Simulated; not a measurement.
# What uniaxial strain ε_zz = +1.50 % does to PtS2

The parent structure is PtS$_{2}$ in the CdI2 type structure (space group P-3m1, No. 164; a = 3.5836 Å, c = 4.6568 Å; layered, stacked along the Cartesian z axis). Axes: x lies along a and z along c of the hexagonal cell.

The change: uniaxial strain ε_zz = +1.50 %, all other strain components held at zero; the atoms relax in the strained cell.

The values are results of PBE-D3(BJ), scalar-relativistic without spin-orbit coupling, not measurements. Settings: 15×15×10 k-points, 0.05 eV Fermi–Dirac smearing.

```json
[
 {"quantity": "volume per atom", "base": "17.26 Å³", "changed": "17.52 Å³", "shift": "+0.26 Å³"},
 {"quantity": "space group", "base": "P-3m1 (No. 164)", "changed": "P-3m1 (No. 164)", "shift": "–"},
 {"quantity": "shortest interatomic distance", "base": "2.395 Å", "changed": "2.396 Å", "shift": "+0.001 Å"},
 {"quantity": "energy relative to the base (free energy F)", "base": "0 meV/atom", "changed": "+0.4 meV/atom", "shift": "+0.4 meV/atom"},
 {"quantity": "pressure (mean of the normal stresses, compression positive)", "base": "0.0 GPa", "changed": "-0.5 GPa", "shift": "-0.5 GPa"},
 {"quantity": "band gap", "base": "zero", "changed": "0.11 eV", "shift": "–"},
 {"quantity": "gap character", "base": "absent", "changed": "indirect, Γ → H–A (53 % along)", "shift": "–"},
 {"quantity": "valence-band top at Γ (three highest levels, from the VBM)", "base": "–", "changed": "0.00, -1.56, -1.56 eV", "shift": "–"},
 {"quantity": "largest internal atomic displacement", "base": "–", "changed": "0.016 Å", "shift": "–"},
 {"quantity": "stress (xx, yy, zz, yz, xz, xy; compression positive) (rough)", "base": "–", "changed": "(-0.4, -0.4, -0.5, 0.0, 0.0, 0.0) GPa", "shift": "–"}
]
```

Final structure:

```
PtS2
1.0
    3.58364     0.00000     0.00000
   -1.79182     3.10352     0.00000
    0.00000     0.00000     4.72665
Pt S
1 2
Direct
  0.00000   0.00000   0.00000
  0.66667   0.33333   0.25568
  0.33333   0.66667   0.74432
```

Cost of the whole job for the changed cell (relaxation, final SCF and bands): very roughly 24 core-seconds.

Without a gap, meshes like the base's 15×15×10 leave anisotropic stresses uncertain by several tenths of a GPa, and small strain energies with them. With Pt present, leaving out spin-orbit coupling can change the band edges. Stability against distortions was not tested. All final runs are without spin polarisation. A zero or small gap of PtS2 can be the functional's error rather than a property of the material.
